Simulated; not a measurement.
Structures of equal composition on the (100) surface of rock-salt TiN: Hf on all Ti sites of the second plane; Hf on all Ti sites of the top plane. The slabs share one bottom face, and each structure is named by its start. These are constructed structures in small cells; real faces may alloy, dewet or reconstruct in larger ones, and not all known structures of the face are among them. Slabs of about 10 Å with all that they carry, Fermi-Dirac smearing of 0.1 eV. Bottom of the slabs: a bare face, its two planes held. Relaxed from the named starts with such symmetry as they have, on meshes of like density; energies extrapolated to zero smearing; no spin-orbit coupling, no U. Spin-polarised runs, if any, are marked in brackets, and their order is one that fits the cell; the others ran without spin.

Host crystal: rock-salt TiN, a metal or without a clear band gap (PBE).

Computed with r2SCAN, at the PBE geometry (plane waves to 500 eV, PAW).

### Question
Rank these by energy per 1x1 cell (lowest first), as r2SCAN, at the PBE geometry gives it.

### Answer
Hf on all Ti sites of the top plane (0.000 eV), Hf on all Ti sites of the second plane (0.501 eV)
